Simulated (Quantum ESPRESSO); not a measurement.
Quantum ESPRESSO 7.5 runs on several systems. Levels: (1) DFT, PBE, plane waves, SSSP 1.1.2 efficiency PBE; (2) DFT, PBE, plane waves, PseudoDojo 0.5 standard norm-conserving PBE (local tails restored to the Coulomb form). Common settings: task = scf, tprnfor = true, tstress = false, diagonalization = david (default), mixing_mode = plain (default), mixing_beta = 0.7 (default), mixing_ndim = 8 (default).

One run each, counts alone.

```
no.                                                                                                                                                            system                              kind  level  k_points  ecutwfc  ecutrho  occupations    conv_thr  -nk  smearing           cell edges (Å)  k-points computed  bands  electrons   layout  SCF iterations
---  ----------------------------------------------------------------------------------------------------------------------------------------------------------------  --------------------------------  -----  --------  -------  -------  -----------  ----------  ---  --------  -----------------------  -----------------  -----  ---------  -------  --------------
1                                                                                                                           MoS2 sheet, 1x1, atoms displaced, 3 atoms           compound, slab or sheet    (1)     8×8×1    45 Ry   360 Ry        fixed    3e-09 Ry    8   not set  3.2×3.2×33.1, vacuum 30                 34     13         26  8 ranks              21
2                                                            diamond-structure Si with 4 As on Si sites (Si12As4), unrelaxed at the host's lattice constant, 16 atoms                    compound, bulk    (1)     2×2×2    45 Ry   360 Ry     smearing  1.6e-08 Ry    2  gaussian              7.7×7.7×7.7                  6     41         68  8 ranks              13
3                                                                                                       cubic perovskite BaTiO3, atoms displaced (Ba3Ti3O9), 15 atoms               compound, long cell    (1)     4×4×2    45 Ry   360 Ry        fixed  1.5e-08 Ry    8   not set             4.0×4.0×12.0                 20     60        120  8 ranks              28
4    rock-salt MnO (type II order), antiferromagnetic (Mn4O4), 8 atoms, spin-polarised from an antiferromagnetic start (nspin = 2, starting_magnetization ±0.5 on Mn)    compound, bulk, spin-polarised    (1)     3×5×5    45 Ry   360 Ry     smearing    8e-09 Ry    8  gaussian             10.9×5.4×5.4                 24     50         84  8 ranks              15
5                                                                                            Al(111) slab of 7 layers, 1x1, atoms displaced (Al7), unrelaxed, 7 atoms              metal, slab or sheet    (2)   10×10×1    40 Ry   160 Ry     smearing    7e-09 Ry    8        mv  2.9×2.9×26.0, vacuum 12                 52     15         21  8 ranks              20
6                                                                            unreconstructed Si(100) slab of 9 layers, 1x1, atoms displaced (Si9), unrelaxed, 9 atoms  group-14 elements, slab or sheet    (2)     5×5×1    36 Ry   144 Ry     smearing    9e-09 Ry    8        mv  3.8×3.8×34.9, vacuum 24                 13     22         36  8 ranks              17
```

Changes, each made alone in every run:
A. diagonalization: david (default) → rmm-davidson; diago_rmm_ndim: 4 (default) → 2

### Question
For which of these systems does each change cut the SCF iterations by over a quarter (and by three or more), and for which does it raise them so?

### Answer
- A helps for no system and costs for 1, 4, 5; within the bar: 2, 6; cut by our time limit: 3.

| no. | before | A (ratio) |
|---|---|---|
| 1 | 21 | 77 (3.7) |
| 2 | 13 | 13 (1.0) |
| 3 | 28 | cut by our time limit |
| 4 | 15 | 37 (2.5) |
| 5 | 20 | 28 (1.4) |
| 6 | 17 | 21 (1.2) |

Pairs with a ratio agree in their result (bars such as 1.0 meV/atom in energy, 0.020 μB/atom in absolute magnetization). An iteration's cost differs between solvers, so these counts don't give the time.
